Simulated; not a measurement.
Start from SiO$_{2}$ in the rutile structure (space group P4_2/mnm, No. 136; a = 4.2359 Å, c = 2.6899 Å).

Method: Kohn–Sham DFT with the PBE functional, run with PAW and 420 eV plane waves, spin-orbit coupling left out, earlier PAW set.

Carriers are added at fixed cell with a uniform background; the Fermi–Dirac width is that of 300 K.

One change was made to it. Results:

The gap character stays direct at Γ; the Fermi level relative to the doped band's edge (positive inside the band; to 0.05 eV) amounts to +0.60 eV; the gap between the host's bands goes up by 0.10 eV to 5.15 eV.

### Question
Name the change that was made.
A) holes 5.0×10^21 cm⁻³
B) electrons 5.0×10^21 cm⁻³
C) holes 2.0×10^22 cm⁻³
D) electrons 3.0×10^21 cm⁻³
E) holes 3.0×10^21 cm⁻³

### Answer
A, holes 5.0×10^21 cm⁻³. For comparison, the gap between the host's bands in the other runs: electrons 3.0×10^21 cm⁻³ gives 5.02 eV; holes 2.0×10^22 cm⁻³ gives 5.45 eV; electrons 5.0×10^21 cm⁻³ gives 5.00 eV; holes 3.0×10^21 cm⁻³ gives 5.11 eV.

Carriers are added with a uniform compensating background; total energy and stress of such cells depend on the potential's zero and are not compared; many-body gap narrowing is missing at this level. Stability against distortions was not tested.
